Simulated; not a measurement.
Time series of an NVE run of AlN (zinc blende; a metastable form), cell Al32N32, with the crystal as the starting point [in the run: it stayed crystalline; density 3.03 g/cm³, volume +7 % from the start crystal's]. All values below come from PBE (plane waves, PAW). Free energies are counted from the first row's. On the run's last frame a denser k-mesh moved the forces by 0.030 eV/Å rms, the static pressure by 0.23 GPa and the free energy by -16 meV/atom, which is about how far such values are converged.

```json
[
 {"t (fs)": "0.0", "F − F0 (eV)": "0.000", "E_kin (eV)": "18.476", "P (GPa)": "-1.05", "gap at the supercell's Γ (eV)": "2.17"},
 {"t (fs)": "72.0", "F − F0 (eV)": "-1.471", "E_kin (eV)": "19.942", "P (GPa)": "-1.84", "gap at the supercell's Γ (eV)": "2.12"},
 {"t (fs)": "144.0", "F − F0 (eV)": "3.166", "E_kin (eV)": "15.323", "P (GPa)": "-0.39", "gap at the supercell's Γ (eV)": "2.14"},
 {"t (fs)": "216.0", "F − F0 (eV)": "2.425", "E_kin (eV)": "16.056", "P (GPa)": "-0.01", "gap at the supercell's Γ (eV)": "2.20"},
 {"t (fs)": "288.0", "F − F0 (eV)": "1.366", "E_kin (eV)": "17.109", "P (GPa)": "-0.50", "gap at the supercell's Γ (eV)": "2.19"},
 {"t (fs)": "360.0", "F − F0 (eV)": "1.433", "E_kin (eV)": "17.045", "P (GPa)": "-1.06", "gap at the supercell's Γ (eV)": "2.08"},
 {"t (fs)": "432.0", "F − F0 (eV)": "1.050", "E_kin (eV)": "17.427", "P (GPa)": "-2.31", "gap at the supercell's Γ (eV)": "2.18"},
 {"t (fs)": "504.0", "F − F0 (eV)": "3.230", "E_kin (eV)": "15.257", "P (GPa)": "-1.17", "gap at the supercell's Γ (eV)": "1.90"},
 {"t (fs)": "576.0", "F − F0 (eV)": "3.298", "E_kin (eV)": "15.180", "P (GPa)": "-1.78", "gap at the supercell's Γ (eV)": "2.27"},
 {"t (fs)": "648.0", "F − F0 (eV)": "1.730", "E_kin (eV)": "16.745", "P (GPa)": "-0.52", "gap at the supercell's Γ (eV)": "2.21"},
 {"t (fs)": "720.0", "F − F0 (eV)": "2.553", "E_kin (eV)": "15.930", "P (GPa)": "-1.48", "gap at the supercell's Γ (eV)": "2.02"},
 {"t (fs)": "792.0", "F − F0 (eV)": "2.091", "E_kin (eV)": "16.388", "P (GPa)": "-1.28", "gap at the supercell's Γ (eV)": "2.15"},
 {"t (fs)": "864.0", "F − F0 (eV)": "2.295", "E_kin (eV)": "16.185", "P (GPa)": "-0.94", "gap at the supercell's Γ (eV)": "1.51"},
 {"t (fs)": "936.0", "F − F0 (eV)": "0.054", "E_kin (eV)": "18.425", "P (GPa)": "-1.01", "gap at the supercell's Γ (eV)": "1.86"},
 {"t (fs)": "1008.0", "F − F0 (eV)": "-0.383", "E_kin (eV)": "18.858", "P (GPa)": "-0.82", "gap at the supercell's Γ (eV)": "2.17"},
 {"t (fs)": "1080.0", "F − F0 (eV)": "-1.070", "E_kin (eV)": "19.540", "P (GPa)": "-1.53", "gap at the supercell's Γ (eV)": "2.27"},
 {"t (fs)": "1152.0", "F − F0 (eV)": "0.367", "E_kin (eV)": "18.107", "P (GPa)": "-2.20", "gap at the supercell's Γ (eV)": "2.15"},
 {"t (fs)": "1224.0", "F − F0 (eV)": "1.145", "E_kin (eV)": "17.331", "P (GPa)": "-1.13", "gap at the supercell's Γ (eV)": "2.31"},
 {"t (fs)": "1296.0", "F − F0 (eV)": "-0.241", "E_kin (eV)": "18.716", "P (GPa)": "-1.13", "gap at the supercell's Γ (eV)": "2.01"},
 {"t (fs)": "1368.0", "F − F0 (eV)": "2.904", "E_kin (eV)": "15.579", "P (GPa)": "0.12", "gap at the supercell's Γ (eV)": "1.33"},
 {"t (fs)": "1440.0", "F − F0 (eV)": "-0.906", "E_kin (eV)": "19.379", "P (GPa)": "-2.06", "gap at the supercell's Γ (eV)": "1.65"},
 {"t (fs)": "1512.0", "F − F0 (eV)": "0.645", "E_kin (eV)": "17.831", "P (GPa)": "-0.48", "gap at the supercell's Γ (eV)": "2.29"},
 {"t (fs)": "1584.0", "F − F0 (eV)": "-0.226", "E_kin (eV)": "18.702", "P (GPa)": "-0.93", "gap at the supercell's Γ (eV)": "2.04"},
 {"t (fs)": "1656.0", "F − F0 (eV)": "-0.266", "E_kin (eV)": "18.741", "P (GPa)": "-1.02", "gap at the supercell's Γ (eV)": "2.08"},
 {"t (fs)": "1728.0", "F − F0 (eV)": "1.040", "E_kin (eV)": "17.437", "P (GPa)": "-2.35", "gap at the supercell's Γ (eV)": "2.27"},
 {"t (fs)": "1800.0", "F − F0 (eV)": "1.339", "E_kin (eV)": "17.144", "P (GPa)": "-1.01", "gap at the supercell's Γ (eV)": "2.23"},
 {"t (fs)": "1872.0", "F − F0 (eV)": "2.653", "E_kin (eV)": "15.831", "P (GPa)": "-0.29", "gap at the supercell's Γ (eV)": "2.09"},
 {"t (fs)": "1944.0", "F − F0 (eV)": "1.715", "E_kin (eV)": "16.763", "P (GPa)": "-1.38", "gap at the supercell's Γ (eV)": "1.71"},
 {"t (fs)": "2016.0", "F − F0 (eV)": "1.618", "E_kin (eV)": "16.861", "P (GPa)": "-0.87", "gap at the supercell's Γ (eV)": "2.03"},
 {"t (fs)": "2088.0", "F − F0 (eV)": "1.361", "E_kin (eV)": "17.115", "P (GPa)": "-2.03", "gap at the supercell's Γ (eV)": "1.99"},
 {"t (fs)": "2160.0", "F − F0 (eV)": "0.091", "E_kin (eV)": "18.385", "P (GPa)": "-1.05", "gap at the supercell's Γ (eV)": "2.04"},
 {"t (fs)": "2232.0", "F − F0 (eV)": "1.206", "E_kin (eV)": "17.270", "P (GPa)": "-2.13", "gap at the supercell's Γ (eV)": "1.95"},
 {"t (fs)": "2304.0", "F − F0 (eV)": "1.041", "E_kin (eV)": "17.434", "P (GPa)": "-1.45", "gap at the supercell's Γ (eV)": "2.09"},
 {"t (fs)": "2376.0", "F − F0 (eV)": "-1.081", "E_kin (eV)": "19.554", "P (GPa)": "-1.97", "gap at the supercell's Γ (eV)": "2.04"}
]
```

### Question
Estimate the mean temperature and pressure of the run and judge its energy conservation.

### Answer
With 3N − 3 = 189 degrees of freedom, T = 2⟨E_kin⟩/((3N − 3)k_B) = 2127 ± 2 K over all steps; mean pressure -1.20 ± 0.13 GPa; F + E_kin drifts by 0.00 meV/atom per ps, negligible against the kinetic energy. The gap at the supercell's Γ point averages 2.07 eV.
